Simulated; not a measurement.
Checking a run of the unnamed code on CaSi2O5 (C2/c, 16 atoms in the cell). The aim is a self-consistent single point with DFT, PBEsol, plane waves, default PAW files made with PBE.

Cell that was meant: a = 5.2592 Å, b = 5.2592 Å, c = 6.5430 Å, α = 103.73°, β = 103.73°, γ = 105.84°.

Part of the input:

Unnamed-code input:
```yaml
    - { symbol: O, position: [0.79690000, 0.39690000, 0.10420000] }
    - { symbol: O, position: [0.39690000, 0.79690000, 0.60420000] }
    - { symbol: O, position: [0.20310000, 0.60310000, 0.89580000] }
basis:
  ecutrho_ratio: 1
kpoints:
  mp_grid:
    grid: [5, 5, 4]
```

Log, with long lists cut:

```
WARN basis.ecutwfc = 420 eV, the default
   [... lines left out ...]
PAW frozen core: O, regenerated for the run's functional, and the local potential with it
Initial density: superposition of atomic densities (neutral atoms: chi_scale 0, normalization atom), corrected by the library's trained network
Initial wavefunctions: pseudopotential atomic-orbital guess
Eigensolver: davidson
Functional: x = pbesol(κ = 0.804, μ = 0.12345679012345678), c = pbesol(β = 0.046)
SCF iter   1: F=—  HF=-11705.986655 eV  |F-HF|=—  |Δ(HF+E_count)|=         —  Δρ=9.08e-3  dr2=9.53e-2  ethr=1.77e-3  ⟨swp⟩=12.0  Hψ=12142  notcnv=0
all-band conjugate gradients solve this SCF's bands
preconditioner: auto → Resta (q_TF=auto, 2.505 Å⁻¹)
SCF iter   2: F=—  HF=-11705.965932 eV  |F-HF|=—  |Δ(HF+E_count)|=   2.07e-2  S|Δr|=    0.00e0  Δρ=2.02e-3  dr2=3.06e-3  ethr=9.93e-5  ⟨swp⟩=2.0  Hψ=3424  notcnv=0  defer=1
   [... lines left out ...]
SCF iter   6: F=—  HF=-11705.967212 eV  |F-HF|=—  |Δ(HF+E_count)|=   1.00e-6  S|Δr|=    0.00e0  Δρ=2.65e-5  dr2=8.10e-7  ethr=8.55e-9  ⟨swp⟩=2.0  Hψ=2671  notcnv=0  defer=1
SCF iter   7: F=—  HF=-11705.967212 eV  |F-HF|=—  |Δ(HF+E_count)|=   3.83e-7  S|Δr|=    0.00e0  Δρ=1.33e-5  dr2=2.20e-7  ethr=1.04e-10  ⟨swp⟩=11.7  Hψ=11154  notcnv=0
SCF iter   8: F=-11705.967212 eV  HF=-11705.967212 eV  |F-HF|=2.17e-9  |Δ(HF+E_count)|=   3.48e-8  S|Δr|=    0.00e0  Δρ=2.25e-6  dr2=5.59e-9  ethr=1.04e-10  ⟨swp⟩=4.0  Hψ=6510  notcnv=0
SCF 1 converged in 8 iterations: F = -11705.967212 eV  dr2 = 5.59e-9
Stability not checked (fill_not_monotonic)
Free energy (F): -11705.967212 eV
Internal energy: -11705.967212 eV  (E = F + TS)
E sigma→0 (E₀):  -11705.967212 eV
Fermi energy:    10.621116 eV
--- Forces (eV/Å), atoms counted from 1 ---
  atom   1  Ca    -0.00000000     0.00111402    -0.00000000
  atom   2  Ca     0.00000000    -0.00111402     0.00000000
  atom   3  Si     0.00000000     0.00000000     0.00000000
  atom   4  Si    -0.00000000     0.00000000     0.00000000
   [... lines left out ...]
  P = ⅓ Tr σ = -0.4798 GPa (-4.798 kbar)
  The stress holds the Pulay correction, which leaves out the density cutoff's part. Without it, at fixed plane waves, as pw.x and ABINIT print it …
   [... lines left out ...]
```

Problem. Is this run sound? If not, what is wrong?

Solution. The run is not sound. The fault is a density cutoff or grid that is too coarse. The charge density holds wave vectors up to twice those of the orbitals (four times the energy cutoff), and augmentation charges need more still. To fix it, restore the density cutoff. The run converged in 8 iterations without an error; against the sound input the free energy falls by 132 meV/atom, the pressure goes from 1.60 to -0.48 GPa, the largest force goes from 0.424 to 0.449 eV/Å and the gap on the mesh goes from 5.040 to 5.180 eV. The full log also holds (shortened here): “WARN basis.ecutrho_ratio = 1 (ecutrho = 420 eV) is below the records' recommended cutoff”. At a fixed set of plane waves, without the program's Pulay estimate, the pressure is -1.48 GPa against 0.80 GPa.

The sound input it was made from differs as follows (other fixes are possible):
```diff
-basis:
-  ecutrho_ratio: 1
```

With that input, the run converged in 7 iterations: free energy E − TS (on the zero of these files) -11703.8543 eV; top of the valence band (on the code's own zero) 7.93 eV; gap on the k-point mesh 5.04 eV; pressure 1.60 GPa; largest force (vector length) 0.424 eV/Å (DFT, PBEsol, plane waves, default PAW files made with PBE).

On the sound input: the starting cell comes from a database of published, mostly measured structures (it also holds non-ambient and calculated ones), without a prior relaxation at this level. The unnamed code's pressure includes its estimate of the finite-basis (Pulay) stress. Without the estimate this run gives 0.80 GPa.
